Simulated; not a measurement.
The parent structure is Rb in the bcc (W type) structure (space group Im-3m, No. 229; a = 5.6752 Å; relaxed with 0.1 eV smearing).

The values are results of PBE, without spin-orbit coupling, not measurements.

Before the change:

| Item | Value |
|---|---|
| Pressure | 0.0 GPa |

It is then changed as follows: every lattice vector is shortened by 1.00 %; the atoms relax in the strained cell.

Question: Estimate the effect on the energy relative to the base.

Answer: The energy increases by 0.7 meV/atom.

Question: How does this affect the pressure?

Answer: The pressure rises from about zero to 0.08 GPa, a small increase because Rb is very soft.

Whether these cells are dynamically stable was not tested. The final runs are not spin-polarised.
